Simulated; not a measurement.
The parent structure is ScAl$_{3}$ in the Cu3Au type structure (space group Pm-3m, No. 221; a = 4.1067 Å; relaxed with 0.1 eV smearing). Axes: x, y, z lie along the cube axes.

Structures relaxed with PBE, spin-orbit coupling left out.

Base:

Simulated powder pattern, Cu Kα1, λ = 1.54056 Å (kinematic, ideal powder, no thermal factors, no anomalous dispersion; the 8 strongest lines at most, above 2 %, up to 2θ = 90°):

```tsv
2θ (°)	I/Imax (%)	hkl
21.62	6.8	(100)
30.76	5.4	(110)
37.92	100	(111)
44.07	48	(200)
49.60	2.3	(210)
64.08	30	(220)
76.94	34	(311)
81.05	9.7	(222)
```

After one change:

Simulated powder pattern, Cu Kα1, λ = 1.54056 Å (kinematic, ideal powder, no thermal factors, no anomalous dispersion; the 8 strongest lines at most, above 2 %, up to 2θ = 90°):

```csv
2θ (°),I/Imax (%)
38.04,100
43.94,16
44.35,32
64.20,20
64.51,9.7
76.84,11
77.42,22
81.35,9.7
```

Which change produced these results?
A. biaxial strain −3.00 %, plane normal [001], relaxed out of plane
B. biaxial strain −0.60 %, plane normal [001], relaxed out of plane
C. biaxial strain −1.80 %, plane normal [001], relaxed out of plane
D. biaxial strain −2.40 %, plane normal [001], relaxed out of plane

B, biaxial strain −0.60 %, plane normal [001], relaxed out of plane. Its volume per atom is 17.15 Å³ against 17.31 Å³, and its space group is P4/mmm (No. 123).

No phonon test of stability was made. All final runs are without spin polarisation.
